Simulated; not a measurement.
Wurtzite ZnTe (metastable phase) was calculated with LDA (PAW).

Settings: plane-wave cutoff 520 eV, 12×12×6 k mesh (along the axes of the cell as run), Fermi–Dirac smearing 0.01 eV, scalar-relativistic PAW data made under PBE.

Shape and atoms are relaxed at each volume.

Pressure at four volumes; x = ln(V/26.930 Å³). One pressure is withheld.

```
V (Å³/atom)        x  P (GPa)
-----------  -------  -------
25.853       -0.0408        ?
26.392       -0.0202     1.16
26.930        0.0000     0.00
28.008        0.0392    -1.98
```

Task: Pass a parabola P(x) through the three rows shown, estimate the bulk modulus and its pressure derivative near zero pressure, and predict the withheld pressure.

Result: Slopes between the rows: (0.00 − (1.16))/(0.0000 − (-0.0202)) = -57.43 and (-1.98 − (0.00))/(0.0392 − (0.0000)) = -50.51 GPa. Their difference over the span 0.0594 is c = 6.92/0.0594 = 116.5 GPa, so P(x) = 1.16 + (-57.43)(x − (-0.0202)) + 116.5 (x − (-0.0202))(x − (0.0000)). At the middle row B = −dP/dx = −[-57.43 + 116.5 × 0.0202] = 55.1 GPa, and B′ = dB/dP = 2c/B = 4.2. At x = -0.0408 the parabola gives 2.44 GPa; the run gives 2.47 GPa. The Birch–Murnaghan fit to the energies at all volumes has B0 = 55.1 GPa and B′ = 4.6.

Spin–orbit coupling is not included.
